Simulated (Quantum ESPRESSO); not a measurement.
# Relaxation of cell and atoms of Ni₃Al (Pm-3m, 4 atoms in the cell) at several settings

```yaml
crystal:
  lattice:
    - [3.62498, 0.00000, 0.00000]
    - [0.00000, 3.62498, 0.00000]
    - [0.00000, 0.00000, 3.62498]
  atoms:
    - { symbol: Al, position: [0.00000, 0.00000, 0.00000] }
    - { symbol: Ni, position: [0.00000, 0.50000, 0.50000], spin: 0.5 }
    - { symbol: Ni, position: [0.50000, 0.00000, 0.50000], spin: 0.5 }
    - { symbol: Ni, position: [0.50000, 0.50000, 0.00000], spin: 0.5 }
```
(The spins are starting values, not results.)

Base: PBE, PSlibrary ultrasoft (PBE) pseudopotentials (Quantum ESPRESSO 7.5). Its settings: ecutwfc = 50 Ry; ecutrho = 300 Ry; occupations = smearing; smearing = mp; degauss = 0.0099958 Ry; nspin = 2; potentials = {Al: Al.pbe-n-rrkjus_psl.1.0.0.UPF, Ni: Ni.pbe-n-rrkjus_psl.1.0.0.UPF}; K_POINTS = automatic 6 6 6 0 0 0; conv_thr = 1e-10 Ry; mixing_beta = 0.5. Starting volume 11.91 Å³ per atom.

Each line gives the change from the base single point and the result:

- calculation: scf → vc-relax; tprnfor: true → default; tstress: true → default: pressure -0.29 GPa; final cell a = b = c = 3.5650 Å, α = β = γ = 90.00°; final volume per atom 11.33 Å³; relaxation steps 3; free energy against the base single point -13.3 meV/atom.
- calculation: scf → vc-relax; tprnfor: true → default; tstress: true → default; press: default → -20 kbar: pressure -2.23 GPa; final cell a = 3.5778 Å, b = 3.5778 Å, c = 3.5778 Å, α = 90.00°, β = 90.00°, γ = 90.00°; final volume per atom 11.45 Å³; relaxation steps 3; free energy against the base single point -13.1 meV/atom.

The pressures and free energies come from a last single point with the plane-wave basis rebuilt for the final cell, while the relaxation kept the basis of the starting cell. This is why the pressures miss their targets (zero and -20 kbar), and the small difference between the two relaxed free energies is not resolved at this cutoff.

The starting cell has typed, rounded lattice constants, without a prior relaxation at this level. Its lattice was rescaled by a random factor within 2.5 % of one. The magnetic order is the one reached from the typed start; others were not searched systematically.
